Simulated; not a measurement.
## Response to strain in PbS

Take PbS in the rock salt structure (space group Fm-3m, No. 225) as the base.

```
PbS
1.0
    0.00000     3.00452     3.00452
    3.00452     0.00000     3.00452
    3.00452     3.00452     0.00000
S Pb
1 1
Direct
  0.00000   0.00000   0.00000
  0.50000   0.50000   0.50000
```

Strains are applied to the cell and any free atomic positions relax.

Level of theory: plane-wave PAW DFT at the PBE level (unnamed code 420 eV), no spin-orbit coupling, earlier PAW set.

```csv
isotropic strain (%),pressure (GPa)
-3.44,6.9
-2.09,3.8
0,0.0
0.76,-1.1
0.79,?
1.77,-2.5
```

Problem. Fit P = P₀ − Bδ + Cδ² with δ = (1 + ε)³ − 1 to the rows shown and predict the withheld row.

Solution. Least squares on the printed values gives P₀ = 0.0 GPa, B = 53.7 GPa, C = 154 GPa (largest residual 0.1 GPa); this predicts -1.2 GPa, and the run gives -1.2 GPa, in agreement.

Whether these cells are dynamically stable was not tested.
